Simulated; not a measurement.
Base system: Ta in the bcc (W type) structure (space group Im-3m, No. 229; a = 3.3048 Å).

All numbers come from r2SCAN (plane waves to 500 eV, PAW, without spin-orbit coupling).

One change was made to it. Results:

| quantity | base | after |
|---|---|---|
| density | 16.65 g/cm³ | 7.16 g/cm³ |
| shortest interatomic distance | 2.862 Å | 3.259 Å |

What was done to the base?
A) Ta → In
B) Ta → Cd
C) Ta → Mg

A, Ta → In. For comparison, the density in the other runs: Ta → Mg gives 1.79 g/cm³; Ta → Cd gives 8.46 g/cm³.

Whether these cells are dynamically stable was not tested. For In, Mg and Cd in this form, whether it has been made was not checked. The final runs are not spin-polarised. This is not the structure that In has at room temperature and ambient pressure. This is not the structure that Mg has at room temperature and ambient pressure. This is not the structure that Cd has at room temperature and ambient pressure.

The program is a quantum-chemistry and plane-wave code.
